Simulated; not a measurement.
**Li: alloy series**

Start from Li in the bcc (W type) structure (space group Im-3m, No. 229; a = 3.4343 Å).

The other end (x = 1) is Na in the bcc (W type) structure (space group Im-3m, No. 229): 36.24 Å³/atom, gap zero.

Na replaces a fraction x of Li; each row is one arrangement (x, atoms in the cell, starting space group or random), fully relaxed.

Computed with an electronic-structure code, PBEsol, PAW, cutoff 420 eV, no spin-orbit coupling.

Notes on the quantities. deviation of the volume from the linear: Vegard-type) interpolation.

| change | shortest interatomic distance | deviation of the volume from the linear |
|---|---|---|
| base | 2.974 Å | – |
| x(Na) = 0.25, 4 atoms, Cmmm | 2.994 Å | -0.6 % |
| x(Na) = 0.25, 4 atoms, P2/m | 2.977 Å | -0.3 % |
| x(Na) = 0.333, 3 atoms, I4/mmm | 3.040 Å | -0.9 % |
| x(Na) = 0.5, 4 atoms, P2_1/m | 3.138 Å | -0.3 % |
| x(Na) = 0.75, 4 atoms, R-3m | 3.467 Å | -0.2 % |
| x(Na) = 0.75, 4 atoms, Immm | 3.347 Å | -0.1 % |

Each cell is one ordered arrangement of few atoms, which overstates ordering effects compared with a random alloy. Whether these cells are dynamically stable was not tested. Under x(Na) = 0.25, 4 atoms, Cmmm, x(Na) = 0.25, 4 atoms, P2/m and x(Na) = 0.333, 3 atoms, I4/mmm the cell changed shape so far that it is another structure.
